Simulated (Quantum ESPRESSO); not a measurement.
Worked example: self-consistent single point of MoS2 (P6_3/mmc, 6 atoms in the cell) in Quantum ESPRESSO.

Method: PBEsol+U, PseudoDojo standard norm-conserving (PBESOL) pseudopotentials (plane waves; Quantum ESPRESSO).

```
MoS2
1.0
    3.18511     0.00000     0.00000
   -1.59255     2.75839     0.00000
    0.00000     0.00000    13.17707
Mo S
2 4
Cartesian
  0.00000   0.00000   3.29427
  0.00000   0.00000   9.88280
  0.00000   1.83893   4.84574
  1.59256   0.91946   8.33134
  1.59256   0.91946  11.43427
  0.00000   1.83893   1.74280
```

Reference input (self-consistent single point, DFT, PBEsol, plane waves, PseudoDojo standard norm-conserving (PBESOL) pseudopotentials): ecutwfc = 80 Ry; occupations = smearing; smearing = gaussian; degauss = 0.000734986 Ry; potentials = {Mo: Mo.upf, S: S.upf}; K_POINTS = automatic 12 12 3 0 0 0; conv_thr = 1e-10 Ry; mixing_beta = 0.3. This run's input differs from it in these lines:

```diff
@@ -37,2 +37,4 @@
    0.000000000     0.000000000    13.177072000
+HUBBARD {ortho-atomic}
+U Mo-4d 8
```

The program printed (abridged):

```
     Self-consistent Calculation

     iteration #  1     ecut=    80.00 Ry     beta= 0.30

     =================== HUBBARD OCCUPATIONS ===================
     ------------------------ ATOM    1 ------------------------
     Tr[ns(  1)] =   4.46312
     eigenvalues:
       0.379  0.379  0.472  0.472  0.530
     ------------------------ ATOM    2 ------------------------
     Tr[ns(  2)] =   4.46312
     eigenvalues:
       0.379  0.379  0.472  0.472  0.530

     Number of occupied Hubbard levels =    8.9262

     total energy              =    -368.01573809 Ry
     estimated scf accuracy    <       0.88547459 Ry

     iteration #  2     ecut=    80.00 Ry     beta= 0.30

     total energy              =    -368.17923790 Ry
     estimated scf accuracy    <       0.27660093 Ry

     iteration #  3     ecut=    80.00 Ry     beta= 0.30

     total energy              =    -368.19271893 Ry
     estimated scf accuracy    <       0.06009465 Ry

   [... 16 blocks of this kind left out ...]

     iteration # 20     ecut=    80.00 Ry     beta= 0.30

     total energy              =    -368.21736073 Ry
     estimated scf accuracy    <          1.3E-10 Ry

     iteration # 21     ecut=    80.00 Ry     beta= 0.30
     End of self-consistent calculation

     =================== HUBBARD OCCUPATIONS ===================
     ------------------------ ATOM    1 ------------------------
     Tr[ns(  1)] =   5.19728
     eigenvalues:
       0.451  0.451  0.477  0.477  0.741
     ------------------------ ATOM    2 ------------------------
     Tr[ns(  2)] =   5.19728
     eigenvalues:
       0.451  0.451  0.477  0.477  0.741

     Number of occupied Hubbard levels =   10.3946

     the Fermi energy is     9.1739 ev

!    total energy              =    -368.21736073 Ry
     estimated scf accuracy    <          9.5E-11 Ry
     smearing contrib. (-TS)   =      -0.00000000 Ry
     internal energy E=F+TS    =    -368.21736073 Ry

     Hubbard energy            =       1.39494724 Ry

     convergence has been achieved in  21 iterations

   [... lines left out ...]

     Total force =     0.014888     Total SCF correction =     0.000021

          total   stress  (Ry/bohr**3)                   (kbar)     P=      -14.17
  -0.00007912   0.00000000   0.00000000          -11.64        0.00        0.00
   0.00000000  -0.00007912   0.00000000            0.00      -11.64        0.00
   0.00000000   0.00000000  -0.00013080            0.00        0.00      -19.24

   JOB DONE.
```

The run converged in 21 iterations. Against the reference run the pressure goes from -2.99 to -1.42 GPa, the largest force goes from 0.135 to 0.191 eV/Å and the gap on the mesh goes from 1.102 to 0.295 eV.

The layers are stacked with Mo directly above Mo, unlike natural 2H-MoS2, where Mo sits above S; both stackings have the space group P6_3/mmc. The starting cell comes from a database of computed structures, without a prior relaxation at this level. Its lattice was rescaled by a random factor within 2.5 % of one. Spin polarisation is off. The U value is a test value, and with U on an open shell several self-consistent states can exist.

Cost on one core of a shared machine: roughly 7 min.
